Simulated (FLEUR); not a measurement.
# Short convergence ladders for Eu (Im-3m, 1 atom in the cell)

```yaml
crystal:
  lattice:
    - [-2.27855, 2.27855, 2.27855]
    - [2.27855, -2.27855, 2.27855]
    - [2.27855, 2.27855, -2.27855]
  atoms:
    - { symbol: Eu, position: [0.00000, 0.00000, 0.00000], spin: 7.0 }
```
(The spins are starting values, not results.)

Base method: FLEUR with PBE, all-electron FLAPW (FLEUR), scalar-relativistic valence.

Base settings: Kmax = 3.8 1/bohr; GmaxXC = 13.3 1/bohr; xcFunctional = pbe; jspins = 2; l_soc = F; mode = hist; fermiSmearingEnergy = 0.00367493 Htr; mesh (inpgen div1-3) = 5 5 5; inpgen gamma flag = false; Gmax = 13.3 1/bohr.

Core times come from one kind of shared machine, to one figure; runs under 30 s give none.

**The k-point mesh**

Moved along: kpt_gamma.

The second cell is the first with its lattice scaled by 0.98.

Only quantities that move along the ladder and can be compared are tabulated.

```csv
kpt_div,free energy less the last step's (meV/atom),energy of the compressed cell less the first (meV/atom),net moment (μB/atom)
2 2 2,-412.01,-132.85,6.962
4 4 4,-10.88,-10.91,7.352
5 5 5,-0.72,-18.44,7.277
7 7 7,1.24,-15.76,7.396
9 9 9,-0.02,-16.12,7.346
11 11 11,-0.01,-16.06,7.363
13 13 13,-0.16,-16.14,7.370
15 15 15,0.00,-16.14,7.371
```

Coarsest kpt_div that holds the net moment within 0.01 μB/atom of the last step, with all finer ones: 11 11 11; the step before is off by 0.025 μB/atom.

Coarsest kpt_div that holds the free energy within 0.5 meV/atom of the last step, with all finer ones: 9 9 9; the step before is off by 1.2 meV/atom.

Coarsest kpt_div that holds the energy of the compressed cell less the first within 2 meV/atom of the last step, with all finer ones: 7 7 7; the step before is off by 2.3 meV/atom.

The energy difference between the two cells stays within 1 meV/atom of the last step's from 7 7 7 on, the total only from 9 9 9 on. Errors don't always cancel between the cells: at 5 5 5 the difference is off by 2.3 meV/atom, the total by only 0.72 meV/atom.

**The k-point mesh at a smearing width of 0.05 eV**

In this ladder: fermiSmearingEnergy = 0.00183747 Htr. Moved along: kpt_gamma.

The second cell is the first with its lattice scaled by 0.98.

Only quantities that move along the ladder and can be compared are tabulated.

```csv
kpt_div,free energy less the last step's (meV/atom),energy of the compressed cell less the first (meV/atom),net moment (μB/atom),core time / last (rough)
4 4 4,-12.42,-9.80,7.398,–
6 6 6,-0.05,-17.19,7.476,0.2
9 9 9,-0.93,-16.19,7.301,0.3
14 14 14,0.31,-16.38,7.333,0.8
16 16 16,0.00,-16.41,7.334,1
```

Coarsest kpt_div that holds the energy of the compressed cell less the first within 2 meV/atom of the last step, with all finer ones: 6 6 6, at about 0.2 of the last step's time; the step before is off by 6.6 meV/atom.

Coarsest kpt_div that holds the free energy within 2 meV/atom of the last step, with all finer ones: 6 6 6, at about 0.2 of the last step's time; the step before is off by 12 meV/atom.

Coarsest kpt_div that holds the net moment within 0.02 μB/atom of the last step, with all finer ones: 14 14 14; the step before is off by 0.033 μB/atom.

**The width of Gaussian smearing**

In this ladder: mode = gauss; kpt_div = 8 8 8; kpt_gamma = true.

Narrow widths need finer meshes than wide ones, so the last steps can hold mesh noise.

Only quantities that move along the ladder and can be compared are tabulated; pressure and forces are left out, as mesh noise rules them at narrow widths.

| fermiSmearingEnergy | total energy (no entropy term) less the last step's (meV/atom) | net moment (μB/atom) |
|---|---|---|
| 0.0367493 Htr | 579.20 | 7.317 |
| 0.0183747 Htr | 157.49 | 7.405 |
| 0.0110248 Htr | 45.92 | 7.383 |
| 0.00367493 Htr | 0.00 | 7.315 |

Widest fermiSmearingEnergy that holds the net moment within 0.05 μB/atom: not settled: the last two steps still differ by 0.069 μB/atom, over half the tolerance, so the ladder does not show it.

Widest fermiSmearingEnergy that holds the total energy (no entropy term) within 5 meV/atom: not settled: the last two steps still differ by 46 meV/atom, over half the tolerance, so the ladder does not show it.

On the base run: the starting cell has typed, rounded lattice constants, without a prior relaxation at this level. Its lattice was rescaled by up to half a per cent. With one magnetic atom in the cell only a parallel order is possible. With U or open f shells several self-consistent states can exist. The f electrons are in the valence without U or exact exchange, which can misplace them near the Fermi level. Spin-orbit terms, which matter for f shells, are left out. Values depend on the basis (sphere radii, cutoffs, local orbitals), which need not be converged.

Left out of this page: 2 runs of the series outside the window shown, repeating another row's setting, or not comparable.
